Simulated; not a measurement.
Dislocation cores: SiC (wurtzite, 2H), 1/3<11-20> screw dipole

These are PBE (plane waves to 420 eV, PAW) values and carry that method's errors.

Two lines of opposite Burgers vector (3.092 Å) along the third cell vector, in a periodic array with alternating signs; 192 atoms, 1 lattice period(s) along the line, lines started 16.066 Å apart from the isotropic elastic field, cell sheared by the plastic strain and held. Neutral cell; one period admits no reconstruction along the line. Start: cut on the basal plane, start 0.05 of the period. The relaxation kept the symmetry of its start, so a lower minimum of less symmetry isn't excluded. k-points: Γ-centred 1×1×7 mesh; occupations: Fermi-Dirac, 0.050 eV; spin polarisation not allowed. Scalar-relativistic, no spin-orbit coupling.

This is the lowest structure found from a few starts, not a proven ground state.

```
Quantity                                                                                                   Result
---------------------------------------------------------------------------------------  ------------------------
energy over the perfect cell per length of line (core and elastic energy of this array)                2.062 eV/Å
distance between the nearest two lines after relaxation                                                    16.1 Å
pressure of the held cell                                                                               -0.25 GPa
place of the lines against their start                                                               within 1.6 Å
number of neighbours within 2.256 Å                                                               4 for 192 atoms
mean C-Si distance (least to greatest)                                                   1.901 Å (1.816 to 2.098)
Kohn-Sham gap of the cell on its k-mesh                                                                   1.98 eV
weight of the highest filled level on the atoms near the cores                                               0.44
weight of the lowest empty level on the atoms near the cores                                                 0.77
```
